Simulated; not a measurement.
```
ZnO
1.0
    3.09133     0.00000     0.00000
    1.54566     2.67717     0.00000
    0.00000     0.00000     5.30759
Zn O
2 2
Cartesian
  1.54566   0.89239   0.05124
  3.09133   1.78478   2.70503
  1.54566   0.89239   1.97626
  3.09133   1.78478   4.63006
```

No spin polarisation.

Calculations: Kohn–Sham DFT with the LDA functional, run with PAW and 420 eV plane waves, no spin-orbit coupling. Γ-centred 12×12×7 mesh, Fermi–Dirac width 0.05 eV.

Q: Predict the band gap.

A: 0.76 eV.

Q: Estimate the gap character.

A: Direct at Γ.

Q: Estimate the space group.

A: P6_3mc (No. 186).

The cells carry an imposed strain or load. Whether these cells are dynamically stable was not tested. The cell was made from ZnO in the wurtzite structure (space group P6_3mc, No. 186) by this change: biaxial strain −3.00 %, plane normal [001], relaxed out of plane.
